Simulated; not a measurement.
Step 3 of the relaxation of Al vacancy + O on the N site + 2 H in wurtzite AlN, charge +1: positions (Å) and forces (eV/Å). Computed with PBE, PAW (plane waves to 420 eV). 2×2×2 shifted k-points, spin-polarised from a moment of 1 μB. The relaxation began from the geometry relaxed at the charge before, with small random moves. Other starts of this defect can end lower.

```
97
Lattice="9.3908 0.0000 0.0000 0.0000 10.8435 0.0000 0.0000 0.0000 10.0363" Properties=species:S:1:pos:R:3:forces:R:3 pbc="T T T"
Al     0.0049     3.6344     2.4849   -0.0240   -0.0047   -0.1218
Al     1.5754     0.9030     2.4572   -0.0026    0.0835   -0.0564
Al     1.5780     4.5531     4.9929   -0.0088   -0.0683    0.0508
N      0.0043     1.8259     1.9285   -0.0071   -0.0095    0.0393
O      0.0040     3.8193     4.3370   -0.0410    0.0660    0.0500
N      1.6660     0.8624     4.3781   -0.1291    0.0573    0.1182
N      1.5703     4.5266     1.9132   -0.0074   -0.0542    0.0013
Al     0.0039     1.8164    10.0284   -0.0004   -0.0018   -0.0894
Al    -0.0013     3.6692     7.5450    0.0330   -0.2076    0.0657
Al     1.6220     0.8706     7.5403   -0.1520    0.0756    0.1183
Al     1.5795     4.5310    10.0340   -0.0552   -0.0235   -0.0205
N      0.0067     1.8017     7.2427   -0.0796   -0.0028   -0.2520
N      0.0030     3.6292     9.4566   -0.0163    0.1108    0.0511
N      1.5736     0.9032     9.4584    0.0862   -0.0790    0.0158
N      1.5527     4.5141     6.8959    0.0591    0.0706   -0.0648
Al     0.0021     7.2379     4.9991   -0.0151   -0.0503    0.0389
Al     0.0026     9.0402     2.4930    0.0162    0.0097   -0.0381
Al     1.5696     6.3388     2.4898    0.0096    0.0363    0.0189
Al     1.5750     9.9031     5.0130   -0.0079    0.0594    0.0444
N      0.0033     7.2352     1.8970   -0.0282   -0.0083    0.0391
N      0.0022     9.0445     4.4090   -0.0043    0.0077   -0.0048
N      1.5698     6.3429     4.4050   -0.0008    0.0100   -0.0165
N      1.5688     9.9432     1.8982   -0.0168   -0.0788    0.0226
Al     0.0022     7.2279    10.0221   -0.0003   -0.0309   -0.0699
Al     0.0015     9.0342     7.5173    0.0624    0.0318    0.0220
Al     1.5662     6.3331     7.5065    0.0195   -0.0159    0.0306
Al     1.5682     9.9219    10.0257    0.0209    0.1013   -0.0106
N      0.0016     7.2319     6.9136    0.0111    0.0448   -0.0337
N      0.0041     9.0354     9.4268   -0.0344   -0.0357   -0.0094
N      1.5677     6.3245     9.4222    0.0134    0.0391   -0.0095
N      1.5731     9.9361     6.9181   -0.0159   -0.0576   -0.0112
Al     3.1745     1.8291     5.0149   -0.0433   -0.0632    0.0055
Al     3.1364     3.6169     2.4853    0.0188    0.0344    0.0126
Al     4.6980     0.9030     2.4877   -0.0035    0.0326   -0.0768
Al     4.6977     4.5313     4.9952   -0.0077   -0.0222    0.0277
N      3.1374     1.8155     1.8946    0.0234   -0.0359   -0.0083
N      3.1172     3.6183     4.4039    0.0030    0.0328    0.0260
N      4.6971     0.9038     4.3996   -0.0105    0.0349    0.0488
N      4.6981     4.5216     1.8974   -0.0230    0.0259   -0.0145
Al     3.1459     1.8194    10.0221   -0.0423   -0.0199    0.0209
Al     3.1285     3.6197     7.5105   -0.0039    0.0032    0.0119
Al     4.6946     0.8983     7.5170    0.0858    0.0266    0.0277
Al     4.6973     4.5262    10.0165    0.0093   -0.0068   -0.0023
N      3.1380     1.8092     6.9201    0.0030    0.0306   -0.0620
N      3.1297     3.6216     9.4232    0.0229    0.0061   -0.0164
N      4.6985     0.9069     9.4250   -0.0157   -0.0255   -0.0260
N      4.6975     4.5156     6.9097   -0.0422    0.0194   -0.0403
Al     3.1380     7.2332     4.9975    0.0184    0.0144    0.0325
Al     3.1365     9.0367     2.4878   -0.0113    0.0018   -0.0031
Al     4.6966     6.3338     2.4856    0.0029   -0.0510   -0.0070
Al     4.6965     9.9408     5.0003   -0.0041   -0.0266    0.0246
N      3.1330     7.2343     1.8925   -0.0054   -0.0127    0.0124
N      3.1360     9.0373     4.4025    0.0270   -0.0015   -0.0028
N      4.6967     6.3269     4.4000    0.0004    0.0172    0.0001
N      4.6972     9.9435     1.8964    0.0212    0.0062    0.0333
Al     3.1353     7.2315    10.0165   -0.0133   -0.0191   -0.0235
Al     3.1427     9.0279     7.5135   -0.0450   -0.0068   -0.0034
Al     4.6969     6.3255     7.5077    0.0146   -0.0134    0.0387
Al     4.6979     9.9404    10.0221   -0.0027    0.0193   -0.0310
N      3.1337     7.2266     6.9127   -0.0080   -0.0043   -0.0294
N      3.1339     9.0382     9.4231    0.0229   -0.0193    0.0077
N      4.6974     6.3268     9.4214    0.0079    0.0223   -0.0038
N      4.6983     9.9418     6.9152    0.0056    0.0004   -0.0290
Al     6.2188     1.8247     5.0158    0.0945   -0.0019   -0.0084
Al     6.2567     3.6202     2.4860    0.0511   -0.0454   -0.0071
Al     7.8198     0.9067     2.4520    0.0415    0.0179    0.0298
Al     7.8128     4.5539     4.9916    0.0789   -0.1050    0.0431
N      6.2592     1.8128     1.8920   -0.0616    0.0522    0.0327
N      6.2774     3.6170     4.4047   -0.0297    0.0132   -0.0015
N      7.7318     0.8625     4.3799   -0.1474   -0.1079   -0.0670
N      7.8287     4.5234     1.9118   -0.0333    0.0151    0.0278
Al     6.2494     1.8197    10.0221    0.0651   -0.0112   -0.0135
Al     6.2622     3.6223     7.5091    0.0773   -0.0420    0.0029
Al     7.7743     0.8707     7.5427    0.2019    0.1406    0.0983
Al     7.8156     4.5320    10.0318    0.0639   -0.0501    0.0067
N      6.2602     1.8102     6.9182   -0.0750   -0.0109    0.0024
N      6.2657     3.6222     9.4209   -0.0331    0.0050    0.0080
N      7.8246     0.9039     9.4598   -0.1101   -0.0856    0.0189
N      7.8405     4.5150     6.8914   -0.0757    0.0984    0.0083
Al     6.2538     7.2353     4.9982    0.0147   -0.0304    0.0202
Al     6.2604     9.0376     2.4887   -0.0189   -0.0030   -0.0087
Al     7.8256     6.3405     2.4926    0.0069   -0.0244   -0.0318
Al     7.8216     9.9049     5.0137   -0.0097    0.0353    0.0379
N      6.2613     7.2338     1.8931    0.0229   -0.0009    0.0289
N      6.2572     9.0374     4.4041    0.0187    0.0337   -0.0117
N      7.8236     6.3411     4.4052   -0.0034    0.0730   -0.0134
N      7.8285     9.9419     1.8983   -0.0051   -0.0387    0.0305
Al     6.2600     7.2316    10.0191    0.0030   -0.0298   -0.0630
Al     6.2574     9.0316     7.5124   -0.0278   -0.0686    0.0232
Al     7.8269     6.3389     7.5069    0.0013   -0.1230   -0.0137
Al     7.8279     9.9219    10.0270   -0.0049    0.0896   -0.0340
N      6.2616     7.2263     6.9117   -0.0293    0.0563   -0.0129
N      6.2613     9.0374     9.4239    0.0061   -0.0016   -0.0061
N      7.8269     6.3244     9.4188   -0.0089    0.0670    0.0499
N      7.8260     9.9368     6.9217   -0.0190   -0.0417   -0.0753
H      0.8637     1.4019     4.7312    0.1122   -0.0648   -0.0430
H     -0.8623     1.3978     4.7272    0.1440    0.1141    0.0751
```

The cell's energy here lies 0.016 eV above the relaxed end, reached after 7 steps.
